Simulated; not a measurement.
ZnInGaO4 with two functionals

Base system: ZnInGaO4 (space group R3m, No. 160; a = 3.356 Å, c = 26.114 Å (hexagonal axes)).

(Cell as relaxed with PBE. It is an ordered model, with Ga and Zn in separate layers; in the real crystal, of space group R-3m, they share one site at random.)

Levels (PAW, earlier PAW set): PBE (420 eV, no spin-orbit coupling); r2SCAN (500 eV, without spin-orbit coupling).

Each level relaxes its own structure.

| quantity | PBE | r2SCAN |
|---|---|---|
| volume per atom | 12.13 Å³ | 11.65 Å³ |
| lattice parameter a | 6.342 bohr | 6.257 bohr |
| lattice parameter c | 49.348 bohr | 48.684 bohr |
| band gap | 1.11 eV | 1.77 eV |
| gap character | direct at Γ | direct at Γ |
| electron mass | 0.17 mₑ along c, 0.19 mₑ across | 0.22 mₑ |

PBE's volume per atom lies 0.48 Å³ above r2SCAN's (4.1 %); PBE's lattice parameter a lies 0.085 bohr above r2SCAN's (1.4 %); PBE's lattice parameter c lies 0.6648 bohr above r2SCAN's (1.4 %); PBE's band gap lies 0.66 eV below r2SCAN's; the two agree on the gap character. Neither level is exact; r2SCAN is the comparison here, not a measurement.

Masses are band curvatures over ±0.01 Å⁻¹ around the edge. Stability against distortions was not tested.
